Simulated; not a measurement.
Structure of liquid or glassy (it is in mid-quench) Si₁₆O₂₄C₁₂H₃₂ (periodic cell): The frame is taken from the quench, at a set temperature of 1595 K (mean kinetic temperature of the ramp that ends there 1593 K), run with the CHGNet potential and a short-range wall. O atoms were pushed apart under 1.9 Å during the dynamics, to hinder bonds among them. The volume is set by the preparation, not predicted. It is a model cell: composition and starting density were chosen by hand, and all elements were melted together. Levels lie close to the Fermi energy in this frame, and no moments were tried. The stretch lasted under a few ps.

```
CELL_PARAMETERS angstrom
     10.74911     0.00000     0.00000
      0.00000    10.74911     0.00000
      0.00000     0.00000    10.74911
ATOMIC_POSITIONS crystal
  Si 0.91966 0.15218 0.43932
  Si 0.64015 0.67821 0.42097
  Si 0.93587 0.14609 0.06650
  Si 0.48854 0.05756 0.04414
  Si 0.19296 0.01942 0.58433
  Si 0.77024 0.03118 0.99399
  Si 0.12551 0.13311 0.85623
  Si 0.07998 0.71852 0.59057
  Si 0.43524 0.03672 0.24222
  Si 0.86963 0.40970 0.04964
  Si 0.33805 0.57542 0.38820
  Si 0.26164 0.70353 0.88169
  Si 0.12691 0.25634 0.27765
  Si 0.94431 0.82595 0.41425
  Si 0.82291 0.98511 0.55824
  Si 0.45498 0.74502 0.46383
  O  0.63534 0.53526 0.47006
  O  0.18474 0.04133 0.74407
  O  0.33885 0.43467 0.32063
  O  0.85947 0.83170 0.55298
  O  0.22836 0.23852 0.15332
  O  0.74569 0.41022 0.25256
  O  0.18244 0.61993 0.57185
  O  0.11713 0.72087 0.82369
  O  0.80611 0.17500 0.96096
  O  0.58175 0.07995 0.31016
  O  0.44440 0.70286 0.17120
  O  0.98244 0.49521 0.96858
  O  0.06934 0.29664 0.86267
  O  0.82681 0.02636 0.41700
  O  0.46386 0.86362 0.73836
  O  0.04454 0.73098 0.43732
  O  0.12130 0.86779 0.61056
  O  0.17417 0.56507 0.98334
  O  0.83581 0.04471 0.13759
  O  0.97509 0.05894 0.57956
  O  0.06662 0.13582 0.35531
  O  0.63047 0.98744 0.01679
  O  0.25041 0.80759 0.98576
  O  0.22029 0.13234 0.98332
  C  0.52654 0.84843 0.61879
  C  0.12983 0.33261 0.96994
  C  0.65404 0.48658 0.83309
  C  0.84385 0.47531 0.20492
  C  0.45686 0.39231 0.65566
  C  0.19841 0.49585 0.61922
  C  0.46380 0.68319 0.28124
  C  0.10790 0.47214 0.98335
  C  0.01845 0.03089 0.93946
  C  0.68910 0.43396 0.95649
  C  0.21289 0.24366 0.01664
  C  0.90500 0.97322 0.88305
  H  0.43155 0.46978 0.59868
  H  0.38462 0.35800 0.29812
  H  0.07350 0.95993 0.98171
  H  0.81150 0.73242 0.38489
  H  0.47531 0.43952 0.74648
  H  0.35865 0.83065 0.47034
  H  0.40262 0.90168 0.27133
  H  0.25732 0.78299 0.07113
  H  0.34948 0.11894 0.30955
  H  0.82549 0.57557 0.20746
  H  0.58348 0.55889 0.81401
  H  0.29436 0.51841 0.66053
  H  0.67290 0.33273 0.93972
  H  0.62860 0.41038 0.76719
  H  0.85072 0.98750 0.80328
  H  0.21484 0.43601 0.52770
  H  0.09490 0.64488 0.87006
  H  0.34197 0.60519 0.84279
  H  0.40554 0.94027 0.71598
  H  0.65320 0.02037 0.31931
  H  0.72761 0.53356 0.78327
  H  0.62451 0.44305 0.04222
  H  0.61007 0.78827 0.63235
  H  0.24319 0.62557 0.32006
  H  0.55661 0.93965 0.57586
  H  0.37618 0.32908 0.62474
  H  0.94510 0.30064 0.04800
  H  0.75018 0.32533 0.29670
  H  0.63939 0.44702 0.42835
  H  0.48352 0.20221 0.03958
  H  0.90243 0.87378 0.88658
  H  0.53949 0.34641 0.65841
```

Computed with PBE, scalar-relativistic without spin-orbit coupling (plane waves to 420 eV, PAW). Sampling: the zone centre alone; Fermi-Dirac width 0.1 eV; no spin polarisation. One k-point is coarse where levels lie close to the Fermi energy, as here: forces can move by some tenths of an eV/Å on a denser mesh.

**Question.** What static pressure (without the ions' kinetic part) does the frame have on this sampling and cutoff?

**Answer.** 1.63 GPa

**Question.** Give the forces on the atoms.

**Answer.** 
| atom | Fx | Fy | Fz |
|---|---|---|---|
| Si1 | 2.06 | 1.18 | 0.40 |
| Si2 | 2.63 | -1.22 | -2.78 |
| Si3 | -0.28 | -1.50 | 0.03 |
| Si4 | 0.50 | 0.44 | -1.74 |
| Si5 | -2.52 | -2.01 | 1.40 |
| Si6 | 1.27 | -0.47 | 0.52 |
| Si7 | -1.48 | -2.06 | -1.74 |
| Si8 | -1.07 | 4.82 | 0.03 |
| Si9 | 2.29 | -0.89 | 2.41 |
| Si10 | -2.52 | 3.52 | -2.21 |
| Si11 | 2.41 | -1.74 | 0.60 |
| Si12 | -2.73 | -0.02 | 0.43 |
| Si13 | -1.17 | 0.20 | -0.74 |
| Si14 | -5.59 | 2.18 | -1.50 |
| Si15 | 0.89 | -1.27 | 4.89 |
| Si16 | -0.87 | 0.64 | 2.27 |
| O17 | 0.17 | -2.86 | -0.30 |
| O18 | 0.28 | 2.62 | 0.64 |
| O19 | 0.22 | -0.27 | 0.08 |
| O20 | 0.81 | 0.98 | -0.03 |
| O21 | 0.81 | 0.94 | -1.05 |
| O22 | -1.53 | -1.15 | 1.82 |
| O23 | 0.94 | -2.39 | 0.53 |
| O24 | 1.18 | -0.55 | -1.19 |
| O25 | 0.48 | 1.22 | 0.38 |
| O26 | -0.98 | -1.12 | -0.28 |
| O27 | 0.13 | 0.30 | 0.83 |
| O28 | 0.94 | 0.26 | 0.51 |
| O29 | 1.22 | -3.14 | -1.29 |
| O30 | -0.72 | 0.17 | -3.74 |
| O31 | -1.75 | 2.41 | -1.93 |
| O32 | 3.01 | -3.39 | 0.55 |
| O33 | 1.28 | -0.53 | -0.34 |
| O34 | 2.22 | 0.66 | 0.75 |
| O35 | 0.73 | -0.11 | -0.07 |
| O36 | -1.08 | 1.14 | -1.36 |
| O37 | -0.15 | 0.01 | -0.26 |
| O38 | -2.19 | 0.15 | -0.21 |
| O39 | 0.97 | 0.74 | 0.23 |
| O40 | 1.33 | -2.05 | -3.37 |
| C41 | 0.45 | -1.23 | 0.01 |
| C42 | 1.55 | 1.82 | -0.45 |
| C43 | 0.35 | 0.51 | -1.82 |
| C44 | 0.02 | -0.73 | -0.85 |
| C45 | -3.40 | 0.24 | 0.63 |
| C46 | 3.22 | 0.29 | -1.62 |
| C47 | 0.91 | -0.78 | -0.98 |
| C48 | -2.97 | -2.63 | -0.31 |
| C49 | -1.96 | 1.46 | -0.93 |
| C50 | -0.13 | -2.42 | 2.60 |
| C51 | -1.15 | 3.90 | 7.14 |
| C52 | -1.90 | -1.65 | 2.57 |
| H53 | 1.34 | 0.62 | -1.21 |
| H54 | -0.09 | 1.16 | 0.58 |
| H55 | 0.68 | -0.51 | 0.53 |
| H56 | -0.90 | 0.04 | -0.81 |
| H57 | -2.11 | -0.80 | 0.03 |
| H58 | -2.23 | 1.37 | -0.42 |
| H59 | 0.02 | 0.72 | 0.02 |
| H60 | 0.62 | -0.07 | 0.93 |
| H61 | -0.24 | 0.22 | 0.02 |
| H62 | 0.28 | 0.12 | 0.47 |
| H63 | -0.32 | -0.06 | 1.23 |
| H64 | -1.33 | -1.41 | 0.21 |
| H65 | 0.54 | 0.33 | 0.41 |
| H66 | 0.70 | 0.59 | 0.84 |
| H67 | 0.12 | 1.39 | -2.30 |
| H68 | -0.56 | 0.56 | 1.63 |
| H69 | -1.48 | 0.13 | -0.38 |
| H70 | 1.09 | -0.10 | -0.46 |
| H71 | 1.47 | -2.24 | 1.21 |
| H72 | -0.95 | 0.87 | -0.35 |
| H73 | 1.11 | 0.12 | -0.13 |
| H74 | 0.95 | 0.75 | -1.28 |
| H75 | -0.18 | 0.65 | 0.55 |
| H76 | -2.33 | 1.12 | -1.02 |
| H77 | -0.19 | -0.57 | 0.31 |
| H78 | 0.96 | 0.43 | 1.72 |
| H79 | 0.64 | -1.01 | 0.50 |
| H80 | 1.13 | 1.18 | -1.01 |
| H81 | 0.20 | 3.02 | 0.89 |
| H82 | 0.48 | -0.51 | -0.38 |
| H83 | 0.62 | -1.15 | 0.22 |
| H84 | 2.81 | -1.57 | -1.70 |
(forces in eV/Å)
